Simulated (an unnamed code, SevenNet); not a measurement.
For L1₀ (CuAu-type) FePd, the machine-learned potential SevenNet-0 (trained on PBE and PBE+U data) gives:

* **equilibrium lattice constant a**: 2.690 Å
* **lattice parameter c**: 3.811 Å

**Question.** What does PBE0 (unnamed code, plane waves, PAW) give for the same quantities?

**Answer.** 
- lattice constant a: 2.753 Å (rises by 2.3 %)
- lattice parameter c: 3.738 Å (falls by 1.9 %)

Changes are worked out from the printed values.

Unless a cell is named, each level is at its own relaxed cell (SevenNet-0 13.79, PBE0 14.17 Å³/atom).

Spin-polarised runs: PBE0 (parallel moments).

The unnamed code's density-functional and Hartree–Fock values are scalar-relativistic unless marked +SOC, with PAW data made under PBE.
